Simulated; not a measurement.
**NaI under a change: strain tensor (xx, yy, zz, yz, xz, xy) = (+1.15, +0.16, +1.18, −1.06, +0.35, −0.71) %**

The reference is NaI in the rock salt structure (space group Fm-3m, No. 225; a = 6.529 Å). Axes: x, y, z lie along the cube axes.

It is then changed as follows: the symmetric strain tensor [0.0115 -0.0071 0.0035; -0.0071 0.0016 -0.0105; 0.0035 -0.0105 0.0118], atoms relaxed at fixed cell.

All numbers come from plane-wave PAW DFT at the PBE level (unnamed code 420 eV), no spin-orbit coupling. Settings: 9×9×9 k-points, 0.05 eV Fermi–Dirac smearing.

| quantity | base | changed | shift |
|---|---|---|---|
| volume per atom | 34.79 Å³ | 35.66 Å³ | +0.87 Å³ |
| space group | Fm-3m (No. 225) | P-1 (No. 2) | – |
| shortest interatomic distance | 3.265 Å | 3.270 Å | +0.005 Å |
| energy relative to the base (free energy F) | 0 meV/atom | +1.6 meV/atom | +1.6 meV/atom |
| pressure (mean of the normal stresses, compression positive) | 0.00 GPa | -0.35 GPa | -0.35 GPa |
| band gap | 3.58 eV | 3.47 eV | -0.11 eV |
| gap character | direct at Γ | direct at Γ | – |
| electron mass | 0.27 mₑ (at Γ) | 0.28 mₑ (at Γ) | – |
| valence-band top at Γ (three highest levels, from the VBM) | 0.00, 0.00, 0.00 eV | 0.00, -0.03, -0.11 eV | – |
| valley order (the lowest conduction-band minima on the path, energy above the VBM, named in the base's zone) | Γ 3.58 eV; X along ⟨100⟩ 4.48 eV | Γ 3.47 eV; X along [010] 4.41 eV; X along [100] 4.41 eV; X along [001] 4.41 eV | – |
| stress (xx, yy, zz, yz, xz, xy; compression positive) | – | (-0.41, -0.22, -0.41, 0.15, -0.05, 0.10) GPa | – |

Final structure:

```yaml
crystal:
  lattice:
    - [-0.01159, 3.23530, 3.26860]
    - [3.31349, -0.05746, 3.31447]
    - [3.27905, 3.24673, -0.02301]
  atoms:
    - { symbol: I, position: [0.00000, 0.00000, 0.00000] }
    - { symbol: Na, position: [0.50000, 0.50000, 0.50000] }
```

Cost of the whole job for the changed cell (relaxation, final SCF and bands): very roughly 40 core-seconds.

With I present, leaving out spin-orbit coupling can change the band edges. Masses are band curvatures over ±0.01 Å⁻¹ around the edge. Stability against distortions was not tested. k-point labels follow each cell's own Brillouin zone.
